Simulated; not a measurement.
## (Hf,Zr)SiO4 alloys, zircon start, 48-atom cells

Cells and atoms relaxed. Order is of the mixed sites (0 random, negative unlike neighbours favoured); cells of high symmetry are ordered arrangements. Sheared cells and those that changed their type are left out. Enthalpies are against end members in the zircon type. Both end members, ZrSiO4 (zircon) and HfSiO4 (hafnon), take this type at ambient conditions.

Calculation: PBE (plane waves to 420 eV, PAW). No spin–orbit coupling; PBE gaps are too small against experiment.

| site fractions | space group | order in the first shell | volume (Å³/atom) | mixing enthalpy (meV a site of the first mixed sublattice) | PBE gap (eV) |
|---|---|---|---|---|---|
| Hf 0.125, Zr 0.875 | I-42m | -0.14 | 11.18 | 0 | 4.63 |
| Hf 0.500, Zr 0.500 | I2_12_12_1 | 0.00 | 11.13 | 1 | ? |
| Hf 0.875, Zr 0.125 | I-42m | -0.14 | 11.08 | 0 | 4.83 |

Problem. Fill in the missing entries.

Solution. 
- Hf 0.500, Zr 0.500, PBE gap (eV): 4.67
